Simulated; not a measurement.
The parent structure is GaN in the zinc blende structure (space group F-43m, No. 216; a = 4.549 Å). Axes: x, y, z lie along the cube axes.

Method: PBE (plane waves to 420 eV, PAW, no spin-orbit coupling).

Free-standing slabs (2 atom(s) a layer) normal to [110] with 15 Å of vacuum; in-plane cell held at bulk.

One change was made to it. Results:

The smallest direct gap increases by 0.41 eV (1.54 eV → 1.95 eV); the gap character comes out as indirect, U → Γ; the shortest interatomic distance decreases by 0.2464 Å (1.970 Å → 1.723 Å); the band gap hardly moves (1.54 eV against 1.55 eV).

### Question
What was done to the base?
A) 2 layers
B) 1 layer
C) 7 layers
D) 4 layers

### Answer
B, 1 layer. For comparison, the gap character in the other runs: 7 layers gives indirect, k = (0, 0.143, 0) in the run's primitive reciprocal basis → Γ; 2 layers gives indirect, k = (0.100, 0.429, 0) in the run's primitive reciprocal basis → Γ; 4 layers gives indirect, Γ–Z (60 % along) → Γ.

Whether these cells are dynamically stable was not tested. This is not the structure that GaN has at room temperature and ambient pressure. k-point labels follow each cell's own Brillouin zone.

The program is an electronic-structure code.
